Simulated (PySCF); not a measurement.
PySCF 2.14.0, B3LYP/def2-svp: Hf(OH)2(OMe)(OSiH3) (C[O][Hf]([OH])([OH])[O][SiH3]), 15 atoms. The geometry is a generated start, not checked to be a minimum at this level.

- task: energy
- method: b3lyp
- basis: def2-svp
- mol.max_memory: 7000 MB
- mf.init_guess: minao (default)
- mf.DIIS: CDIIS (default)
- mf.diis_space: 8 (default)
- mf.conv_tol: 1e-09 (default)
- mf.grids.level: 3 (default)
- effective core potentials: those of the basis set, past Kr
- basis functions (reference run): 160
- grid points (reference run): 191888

```xyz
15

Hf    -0.0815     0.6392     0.0625
O      0.4919     2.4063     0.3603
H     -0.1967     3.0581     0.5361
O     -1.0602     0.0279     1.5300
H     -1.4543    -0.8402     1.3941
O      1.3964    -0.4888    -0.0399
C      2.3356    -0.1013     0.9367
H      1.9218    -0.2660     1.9467
H      3.2418    -0.7104     0.8229
H      2.6079     0.9622     0.8153
O     -1.1816     0.4773    -1.4768
Si    -1.8535    -0.9618    -1.6806
H     -0.9496    -2.0294    -1.1473
H     -2.0791    -1.1436    -3.1143
H     -3.1389    -1.0295    -0.9454
```
Charge 0, spin multiplicity 1.

The reference run uses exact four-centre integrals. Single runs; times are not shown.

Settings tried, all else as in the reference:
- density fitting of J alone, exact K
- density fitting
- COSX exchange (sgx_fit, pjs) with fitted J, mf.with_df.grids_level_i = 1, mf.with_df.grids_level_f = 4
- COSX exchange (sgx_fit, pjs) with fitted J, mf.with_df.grids_level_i = 1, mf.with_df.grids_level_f = 2 (default)
- COSX exchange (sgx_fit, pjs) with fitted J, mf.with_df.grids_level_i = 1, mf.with_df.grids_level_f = 3
- density fitting, auxbasis = autoaux
- COSX exchange (sgx_fit, pjs) with fitted J, mf.with_df.grids_level_i = 1, mf.with_df.grids_level_f = 1
- density fitting, auxbasis = def2-universal-jfit

Q: Which of these stay within 0.10 meV/atom in energy of the reference run?

A: Within it: density fitting, auxbasis = autoaux. At the edge (between 0.75 and 1.33 times the tolerance): density fitting. Outside: COSX exchange (sgx_fit, pjs) with fitted J, mf.with_df.grids_level_i = 1, mf.with_df.grids_level_f = 2 (default); COSX exchange (sgx_fit, pjs) with fitted J, mf.with_df.grids_level_i = 1, mf.with_df.grids_level_f = 4; density fitting of J alone, exact K; COSX exchange (sgx_fit, pjs) with fitted J, mf.with_df.grids_level_i = 1, mf.with_df.grids_level_f = 3; COSX exchange (sgx_fit, pjs) with fitted J, mf.with_df.grids_level_i = 1, mf.with_df.grids_level_f = 1; density fitting, auxbasis = def2-universal-jfit.

```csv
setting,energy against the reference
"density fitting, auxbasis = autoaux",−0.019 meV/atom
density fitting,−0.13 meV/atom
"COSX exchange (sgx_fit, pjs) with fitted J, mf.with_df.grids_level_i = 1, mf.with_df.grids_level_f = 2 (default)",−0.25 meV/atom
"COSX exchange (sgx_fit, pjs) with fitted J, mf.with_df.grids_level_i = 1, mf.with_df.grids_level_f = 4",−0.28 meV/atom
"density fitting of J alone, exact K",−0.28 meV/atom
"COSX exchange (sgx_fit, pjs) with fitted J, mf.with_df.grids_level_i = 1, mf.with_df.grids_level_f = 3",−0.29 meV/atom
"COSX exchange (sgx_fit, pjs) with fitted J, mf.with_df.grids_level_i = 1, mf.with_df.grids_level_f = 1",−0.40 meV/atom
"density fitting, auxbasis = def2-universal-jfit",+620 meV/atom
```

Total energies are compared; such shifts often cancel in part in energy differences. sgx_fit (COSX, pjs=True) fits J as well, so its difference is the sum of the grid's shift in exchange and the fit's in Coulomb. def2-universal-jfit is made for Coulomb alone and misses functions that exchange needs. No test of the SCF solution's stability was run. Also tried and not ranked: density fitting, auxbasis = def2-universal-jkfit (same energy as a listed run). The tolerance is a choice made for this comparison.
